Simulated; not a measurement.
An input (PBE (PAW, spin-orbit coupling left out)):

Input:
```yaml
crystal:
  lattice:
    - [3.2483410678, 0, 0]
    - [0, 3.2483410678, 0]
    - [1.6241705339, -1.6241705339, 2.262811264]
  atoms:
    - { symbol: B, position: [0, 0, 0] }
    - { symbol: P, position: [0.75, 0.75, 0.5] }
basis: { ecutwfc: 420, ecutrho_ratio: 4, xc_grid: 2, fft_grid_basis: typed }
kpoints: { mp_grid: { grid: [12, 12, 12] } }
hamiltonian:
  xc: pbe
  dispersion: none
  pseudopotentials: { kind: paw }
scf: { occupations: { method: fermi_dirac, width: 0.05 } }
relax: { f_tol: 0.005, max_steps: 50, cell: { stress_tol: 0.01, fix: [a, b, gamma] } }
output: { forces: true, stress: true }
checkpoint: { write: state.ck, write_every: 1000 }
```

**Question.** Which symmetry and how many k-points will the program report, and about how many plane waves at Γ?

**Answer.** Space group I-4m2 (ITA 119) with 8 operations, k-points 163 of 1728, and 459 plane waves at Γ.

**Question.** And the final pressure?

**Answer.** -2.45 GPa (compression positive).

The cells carry an imposed strain or load. No phonon test of stability was made. The cell was made from BP in the zinc blende structure (space group F-43m, No. 216) by this change: biaxial strain +1.00 %, plane normal [001], relaxed out of plane.
